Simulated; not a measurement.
A periodic model of partly ordered In9Ga9Zn9O34 on rock-salt TiN (001): Atoms 1 to 64 are the crystal's; the lateral cell is the crystal's, and c was relaxed. No test for moments was run.

```xyz
125
Lattice="8.4938 0.0000 0.0000 0.0000 8.4938 0.0000 0.0000 0.0000 20.4035" Properties=species:S:1:pos:R:3 pbc="T T T"
N      1.9345     2.0565     0.2219
N      8.3093     8.4446     0.1781
N      1.9321     6.3098     0.2327
N      8.3003     4.1943     0.2178
N      6.1732     2.0714     0.2491
N      4.0511     8.4592     0.2297
N      6.1696     6.3364     0.2354
N      4.0427     4.1957     0.1815
N      1.9417     8.4311     2.2632
N      8.3136     2.0618     2.2686
N      1.9393     4.1826     2.2389
N      8.3121     6.3084     2.2545
N      6.1886     8.4385     2.2674
N      4.0654     2.0622     2.2687
N      6.1915     4.1853     2.2826
N      4.0632     6.3138     2.2632
N      1.9592     2.0456     4.4598
N      8.3281     8.4227     4.4487
N      1.9533     6.3009     4.4680
N      8.3325     4.1709     4.4197
N      6.2037     2.0514     4.4614
N      4.0761     8.4212     4.4720
N      6.1992     6.3004     4.4496
N      4.0768     4.1759     4.4511
N      1.9655     8.4115     6.5123
N      8.3424     2.0274     6.4819
N      1.9699     4.1629     6.4891
N      8.3338     6.2757     6.4887
N      6.2217     8.4209     6.5208
N      4.0941     2.0379     6.4785
N      6.2352     4.1729     6.4660
N      4.0696     6.2885     6.4910
Ti     8.3186     2.0152     0.0941
Ti     1.9143     8.4363    20.3859
Ti     8.3030     6.3727     0.1176
Ti     1.9783     4.1808     0.0937
Ti     4.0402     2.0981     0.1052
Ti     6.1815     8.4817     0.1614
Ti     4.0498     6.3067     0.1533
Ti     6.1182     4.1721     0.2174
Ti     8.3221     8.4342     2.3204
Ti     1.9374     2.0482     2.3224
Ti     8.3280     4.1794     2.2807
Ti     1.9301     6.3169     2.3202
Ti     4.0542     8.4432     2.3144
Ti     6.1989     2.0588     2.3143
Ti     4.0519     4.1822     2.3303
Ti     6.1960     6.3204     2.3204
Ti     8.3287     2.0402     4.4039
Ti     1.9525     8.4256     4.4159
Ti     8.3310     6.3034     4.3850
Ti     1.9494     4.1666     4.3859
Ti     4.0819     2.0398     4.4040
Ti     6.2052     8.4445     4.3977
Ti     4.0624     6.3109     4.4050
Ti     6.2168     4.1589     4.3897
Ti     8.3318     8.4232     6.6942
Ti     1.9836     2.0146     6.5845
Ti     8.3972     4.1508     6.6947
Ti     1.9170     6.3083     6.5656
Ti     4.1063     8.4067     6.6631
Ti     6.2134     2.0550     6.7047
Ti     4.0484     4.1666     6.5742
Ti     6.2591     6.2745     6.5130
In     6.9528     1.7062    13.9920
In     1.6144     5.2707    10.6550
In     6.8552     1.8369    10.8859
In     5.2873     4.5095    12.0013
In     6.3921     8.0718     9.4930
In     0.9329     3.6102    13.2961
In     7.1753     1.3223    17.0683
In     1.7518     8.4761     9.6010
In     6.1306     6.3610    17.8729
Ga     4.0457     6.1794     8.9399
Ga     8.2040     4.2050    18.3921
Ga     1.6623     3.5476    16.5662
Ga     4.2731     7.3330    12.1274
Ga     4.9023     7.8644    15.0409
Ga     7.5750     6.7402    12.5392
Ga     3.7190     1.7879    12.7675
Ga     3.9985     0.0922    18.1698
Ga     3.7903     4.9368    14.8899
Zn     6.4808     4.2769     8.9443
Zn     6.9836     4.9612    15.2893
Zn     1.0604     2.9917     9.7602
Zn     1.1649     0.2624    12.4935
Zn     4.0669     2.4112     9.2861
Zn     4.9733     3.2422    17.4625
Zn     2.1440     6.2602    17.8105
Zn     2.1158     1.2210    15.7737
Zn     0.0388     8.0047    15.6043
O      6.9095     3.9359    10.8369
O      8.3533     8.3319     8.5346
O      2.1269     6.4679     8.7614
O      6.0185     6.1957     8.5744
O      8.0919     8.1709    13.6539
O      8.2011     6.1818    18.5550
O      6.9559     5.2027    13.3879
O      2.2666     1.8723     8.6261
O      4.0926     6.5380    18.5199
O      0.6071     6.9566    11.4461
O      4.1594     4.2947     8.5155
O      1.7204     4.3164    18.4748
O      5.1801     4.5604    16.0938
O      2.1076     8.2177    18.5422
O      4.4995     2.5249    11.2239
O      3.0522     0.1022    11.5541
O      5.0277     0.5766    13.5652
O      4.1080     6.5602    13.9076
O      5.9947     2.1924     8.5592
O      6.0330     7.0162    11.5149
O      4.2170     8.1655     8.6418
O      2.1236     1.5221    13.7156
O      8.2581     2.2562    18.6253
O      8.2510     4.0688    16.4587
O      0.6136     1.4563    10.9079
O      4.0705     1.9878    18.5558
O      5.9920     8.4538    18.5087
O      8.4119     4.0140     8.4876
O      3.7720     0.1416    16.2707
O      6.2422     4.2956    18.6131
O      3.8067     5.8309    10.9523
O      2.3269     5.2761    15.9753
O      4.0256     3.6828    13.5256
O      6.4438     7.0674    15.8435
```

All values below come from PBE, scalar-relativistic without spin-orbit coupling (plane waves to 420 eV, PAW).

The film was packed at random, melted and quenched on the CHGNet potential while the crystal's atoms were held, annealed with the faces free, and all was then relaxed with DFT. O and N atoms were pushed apart under 1.9 Å during the dynamics, to hinder bonds among them. The hot cell started wider than the set density and was brought back towards it in steps. It is the lowest in DFT energy of 8 quenches. It is a model cell: composition and starting density were chosen by hand. No dispersion term was used.

Neighbours within N-N 1.70 Å, N-Ti 2.44 Å, N-In 2.56 Å, N-Ga 2.32 Å, N-Zn 2.32 Å, N-O 1.64 Å, Ti-Ti 3.12 Å, Ti-In 3.12 Å, Ti-Ga 2.90 Å, Ti-Zn 2.90 Å, Ti-O 2.49 Å, In-In 3.12 Å, In-Ga 2.90 Å, In-Zn 2.90 Å, In-O 2.84 Å, Ga-Ga 2.68 Å, Ga-Zn 2.68 Å, Ga-O 2.54 Å, Zn-Zn 2.68 Å, Zn-O 2.62 Å, O-O 1.58 Å count as bonded. Two cations that share two anions don't count as bonded, nor two that share one unless they lie closer than Ti-Ti 3.04 Å, Ti-In 3.04 Å, Ti-Ga 2.82 Å, Ti-Zn 2.82 Å, In-In 3.04 Å, In-Ga 2.82 Å, In-Zn 2.82 Å, Ga-Ga 2.61 Å, Ga-Zn 2.61 Å, Zn-Zn 2.61 Å.

Task: Which bonds join crystal and film, and how many per nm² of interface (two interfaces a cell)?

Result: Ti-O: 16 (11.1 per nm²), N-Ga: 1 (0.7 per nm²).

Task: Give the coordination and bond lengths of the film's atoms.

Result: 
| Item | Value |
|---|---|
| Mean coordination of In by anions | 4.00 (1 with 1, 2 with 2, 1 with 3, 1 with 4, 1 with 5, 2 with 6, 1 with 7); 8 close contacts or bonds to cations besides |
| Mean coordination of Ga by anions | 4.56 (1 with 3, 3 with 4, 4 with 5, 1 with 6); 1 close contacts or bonds to cations besides |
| Mean coordination of Zn by anions | 3.67 (2 with 2, 2 with 3, 2 with 4, 3 with 5); 3 close contacts or bonds to cations besides |
| Mean coordination of O | 3.68 (12 with 3, 21 with 4, 1 with 5) |
| Mean Ga-O bond | 1.958 Å (spread 0.099 Å, 40 counted) |
| Mean In-O bond | 2.309 Å (spread 0.186 Å, 36 counted) |
| Mean Zn-O bond | 2.067 Å (spread 0.133 Å, 33 counted) |
| Mean In-In close contact | 2.971 Å (spread 0.196 Å, 3 counted) |
| Bond angle at In | mean 103.1°, spread 28.4° |
| Bond angle at Ga | mean 107.4°, spread 24.9° |
| Bond angle at Zn | mean 106.9°, spread 23.1° |
| Bond angle at O | mean 109.8°, spread 17.0° |
